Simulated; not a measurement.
**Eu, pressure series**

The parent structure is Eu in the bcc (W type) structure (space group Im-3m, No. 229; a = 4.236 Å; ferromagnetic).

Cell and atoms are relaxed at each pressure.

Calculations: PBEsol, no SOC.

Notes on the quantities. enthalpy: H = E + PV relative to the base's energy.

```
case              largest site moment       enthalpy     density
----------------  -------------------  -------------  ----------
base                          6.97 μB              –  6.64 g/cm³
pressure −2 GPa               7.06 μB  -0.51 eV/atom  5.61 g/cm³
pressure −1 GPa               7.00 μB  -0.25 eV/atom  (withheld)
pressure 0.3 GPa              6.96 μB  +0.07 eV/atom  6.76 g/cm³
pressure 0.7 GPa              6.95 μB  +0.16 eV/atom  6.92 g/cm³
pressure 1.5 GPa              6.93 μB  +0.34 eV/atom  (withheld)
pressure 3 GPa             (withheld)  +0.66 eV/atom  7.68 g/cm³
pressure 5 GPa                6.88 μB  +1.05 eV/atom  (withheld)
pressure 7.5 GPa              6.87 μB  +1.51 eV/atom  8.86 g/cm³
pressure 10 GPa               6.86 μB  +1.95 eV/atom  9.46 g/cm³
```

**Question.** Some entries are withheld; estimate them.

**Answer.** 
- pressure −1 GPa, density: 6.19 g/cm³
- pressure 1.5 GPa, density: 7.20 g/cm³
- pressure 3 GPa, largest site moment: 6.91 μB
- pressure 5 GPa, density: 8.24 g/cm³

The magnetic state is the one reached from the starting moments; the real material's order can differ, and small cells can't hold many antiferromagnetic ones. The state of the 4f shell was not checked for lower solutions. Load acts through the strain it causes; cell and atoms are relaxed under it. Stability against distortions was not tested. No other phases were tried under pressure.
